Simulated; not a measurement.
A junction of MgSe and KF (rock salt type) with the (110) plane, the lattice of BaO, plain interfaces has a valence offset of -5.01 eV and a conduction offset of +0.20 eV (KF less MgSe; cell of 7/7 layers).

Plane-wave PAW runs of the program at 420 eV without spin–orbit coupling: superlattices relaxed at PBE give the line-up of the potential, and HSE06 the edges of the strained bulks, on coarser meshes and at the points of PBE's edges. Conduction edges are the lowest valleys, and lattices are PBE's, which mostly lie over measured ones. Materials are held in the type named, stable or not, and perovskites are cubic and untilted by symmetry.

The pair is picked from cases where an offset moves by 0.05 eV or more; larger jumps than 0.2 eV per 1 % of strain, or 0.6 eV, are left out as doubtful line-ups.

Problem. How do they change on going to the lattice of KF, all else kept?

Solution. The valence offset moves by -0.41 eV to -5.42 eV, and the conduction offset moves by -0.13 eV to +0.07 eV.
